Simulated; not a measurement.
```yaml
crystal:
  lattice:
    - [2.46507, 0.00000, 0.00000]
    - [-1.23254, 2.13482, 0.00000]
    - [0.00000, 0.00000, 6.72529]
  atoms:
    - { symbol: C, position: [0.00000, 0.00000, 0.25000] }
    - { symbol: C, position: [0.00000, 0.00000, 0.75000] }
    - { symbol: C, position: [0.33333, 0.66667, 0.25000] }
    - { symbol: C, position: [0.66667, 0.33333, 0.75000] }
```

Level of theory: PBE+D3BJ, rigid bands (plane waves, PAW, scalar-relativistic). Condition of this run: functional PBE, cell relaxed with it. Cell: cell and atoms relaxed with PBE+d3bj.

Is this a good metal at this level?

No. No gap is resolved, and few carriers conduct, as in a semimetal or a zero-gap semiconductor. N(E_F) = 0.028 states/eV a cell at 300 K and the Drude plasma energy along the best axis is 0.85 eV, against 9 to 13 eV for Cu, Ag and Al at such levels.

Spin-orbit coupling is left out; in carbon it is far too weak to change this answer.
